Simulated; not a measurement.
**How the band gap of CsGeBr3 (R3m, No. 160; cell taken from a computed entry) moves with the method**

No measured value is used here.

```tsv
level (code)	value (eV)
LDA	0.64
PBEsol	0.62
r²SCAN+SOC	0.81 (direct)
HSE06+SOC	1.12 (direct)
PBE0	1.83
G0W0@PBEsol+SOC	2.23
```

Computed values are for a static lattice. Spin–orbit coupling is included only where a level's name says +SOC; with heavier elements it mostly lowers gaps and can invert bands.  G0W0@PBEsol+SOC: filled d or f shells below the valence bands can shift G0W0 gaps through exchange with them, which wasn't tested here. G0W0@PBEsol+SOC: spin–orbit coupling enters as the shift of the gap found with a semilocal functional. Values are at the PBEsol cell, except G0W0@PBEsol+SOC, which was run at a clearly larger cell with Ge further off centre. Both changes tend to widen the gap, so its step up from the other rows is not due to the method alone. Cutoffs and k meshes differ between the levels. The program's density-functional and Hartree–Fock values are scalar-relativistic unless marked +SOC, with PAW data made under PBE.

The program is a code for electronic structure.
